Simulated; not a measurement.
## ZnSnP2 with two functionals, pressure −1 GPa

Base system: ZnSnP$_{2}$ in the chalcopyrite structure (space group I-42d, No. 122; a = 5.702 Å, c = 11.436 Å).

(Cell as relaxed with PBE.)

Levels (PAW): PBE (420 eV, no spin-orbit coupling); r2SCAN (500 eV, no spin-orbit coupling).

Each level relaxes its own structure.

| base | PBE | r2SCAN |
|---|---|---|
| volume per atom | 23.24 Å³ | 22.60 Å³ |
| lattice parameter a | 5.702 Å | 5.650 Å |
| band gap | 0.68 eV | 1.25 eV |

The change: hydrostatic tension (pressure −1 GPa).

| quantity | PBE | r2SCAN |
|---|---|---|
| shift of the gap caused by the change | -0.08 eV | ___ |
| shortest interatomic distance | 2.415 Å | ___ |
| band gap | 0.60 eV | ___ |

Q: Given the PBE results, estimate those of r2SCAN.

A: 
- shift of the gap caused by the change, r2SCAN: -0.07 eV
- shortest interatomic distance, r2SCAN: 2.393 Å
- band gap, r2SCAN: 1.18 eV

PBE's shortest interatomic distance lies 0.0227 Å above r2SCAN's (0.9 %); PBE's band gap lies 0.58 eV below r2SCAN's. Neither level is exact; r2SCAN is the comparison here, not a measurement.

Load acts through the strain it causes; cell and atoms are relaxed under it. Stability against distortions was not tested.
